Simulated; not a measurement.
Take SiGe in the CsCl type structure (space group Pm-3m, No. 221; a = 3.200 Å; a hypothetical phase, not in the database extracts checked; relaxed with 0.1 eV smearing) as the base. Axes: x, y, z lie along the cube axes.

Modification: uniaxial stress, 0.5 GPa compression along z; all other stress components relax to zero.

Levels (PAW): PBEsol (420 eV, scalar-relativistic without spin-orbit coupling); r2SCAN (500 eV, no spin-orbit coupling).

The geometry is relaxed with PBEsol. Under this load the cubic cell collapses into a tetragonal one (P4/mmm, a = 3.408 Å, c = 2.828 Å), which is lower in energy than the base.

| Item | Result |
|---|---|
| PBEsol pressure | 0.2 GPa |

How does going to r2SCAN change the pressure?

The pressure rises by 1.3 GPa to 1.5 GPa.

Single points use the geometry relaxed with PBEsol. Their cutoffs differ, which shifts pressures a little. Cell and atoms are relaxed under the load. Beyond what the load breaks, stability against distortions was not tested. The final runs are not spin-polarised. The large strain is a collapse into a lower-energy tetragonal cell, not the small elastic response of the cubic one. Both pressures belong to the tetragonal cell.
